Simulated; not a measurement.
End structure of the (111)B surface of zinc-blende InP, P-terminated, 2x2 with 2 H on 4 top atoms (bottom of the slab: 3 H on 4 bottom sites):

```
CELL_PARAMETERS angstrom
      8.42871     0.00000     0.00000
     -4.21436     7.29948     0.00000
      0.00000     0.00000    30.50000
ATOMIC_POSITIONS crystal
  In 0.32896 0.17134 0.31867
  In 0.84232 0.17124 0.31862
  In 0.32898 0.65792 0.31860
  In 0.83353 0.66692 0.33975
  P  0.16668 0.33359 0.35138
  P  0.66193 0.32370 0.35021
  P  0.17671 0.83845 0.35020
  P  0.66181 0.83838 0.35020
  In 0.16667 0.33333 0.43523
  In 0.66667 0.33333 0.43523
  In 0.16667 0.83333 0.43523
  In 0.66667 0.83333 0.43523
  P  0.00000 0.00000 0.46343
  P  0.50000 0.00000 0.46343
  P  0.00000 0.50000 0.46343
  P  0.50000 0.50000 0.46343
  In 0.00071 0.99861 0.54783
  In 0.49831 0.99915 0.54795
  In 0.00080 0.50237 0.54799
  In 0.50017 0.49960 0.54871
  P  0.33262 0.16529 0.57671
  P  0.83357 0.16680 0.57470
  P  0.33353 0.66732 0.57663
  P  0.83381 0.66749 0.57693
  In 0.32020 0.14002 0.66159
  In 0.83085 0.16144 0.65938
  In 0.32119 0.67946 0.66203
  In 0.85883 0.67940 0.66230
  P  0.16892 0.33370 0.68272
  P  0.66507 0.33357 0.68285
  P  0.16697 0.83288 0.70101
  P  0.66361 0.82684 0.68168
  H  0.33280 0.16787 0.26169
  H  0.83487 0.16764 0.26164
  H  0.33265 0.66532 0.26162
  H  0.15756 0.32778 0.72939
  H  0.67015 0.32698 0.72951
```

Slab: 37 atoms, 14.4 Å thick at the start with caps and adatoms; k 3x3x1, smearing 0.025 eV, dipole-corrected; single point; no symmetry held, on the structure that PBE left; spin-polarised, ending with about 1.0 μB a cell; orders that need a larger cell were not tried, no spin-orbit, no U. The program's check for a lower electronic state was not made. It is one candidate, not shown to be the stable structure of the face.

Predict the gap of the slab on its k-mesh from r2SCAN, at the PBE geometry and the start's symmetry.

0.48 eV

Predict the highest filled level below the top vacuum level from r2SCAN, at the PBE geometry and the start's symmetry.

5.15 eV
